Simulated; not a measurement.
Starting structure for Cl on the unreconstructed (0001) surface of Nb2AlC (top plane Al), one in a 1x1 cell, started at the site 'bridge Al-Al (span 3.1 Å)'.

```yaml
crystal:
  lattice:
    - [3.11756, 0.00000, 0.00000]
    - [-1.55878, 2.69988, 0.00000]
    - [0.00000, 0.00000, 33.00000]
  atoms:
    - { symbol: Al, position: [0.33333, 0.66667, 0.28941] }
    - { symbol: Nb, position: [0.66667, 0.33333, 0.35691] }
    - { symbol: C, position: [0.00000, 0.00000, 0.39442] }
    - { symbol: Nb, position: [0.33333, 0.66667, 0.43186] }
    - { symbol: Al, position: [0.66667, 0.33333, 0.50000] }
    - { symbol: Nb, position: [0.33333, 0.66667, 0.56814] }
    - { symbol: C, position: [0.00000, 0.00000, 0.60558] }
    - { symbol: Nb, position: [0.66667, 0.33333, 0.64309] }
    - { symbol: Al, position: [0.33333, 0.66667, 0.71059] }
    - { symbol: Cl, position: [0.33333, 0.16667, 0.76150] }
```

All values below come from PBE (plane waves to 420 eV, PAW).

Set-up: 10 atoms, 13.9 Å thick at the start under the adsorbate; mesh 10x10x1; 0.1 eV smearing; dipole correction on; 4 atoms held, the rest relaxed; held to the start's symmetry, so lower structures may exist; no spin, no spin-orbit, no U, no dispersion correction.

Problem. Give the relaxed structure and the energy gained.

Solution. the energy falls by 0.20 eV. Largest moves (Å, atoms counted from 1):

```tsv
atom	Δx	Δy	Δz
Cl10	-0.78	-0.45	0.02
C7	0.00	0.00	0.03
```

Path of the relaxation:

| step | E − E_final (eV) | largest force component (eV/Å) |
|---|---|---|
| 1 | 0.195 | 0.942 |
| 2 | 0.122 | 0.246 |
| 3 | 0.088 | 0.200 |
| 4 | 0.043 | 0.130 |
| 5 | 0.009 | 0.196 |
| 6 | 0.002 | 0.133 |
| 7 | 0.000 | 0.008 |
| 8 | 0.000 | 0.008 |
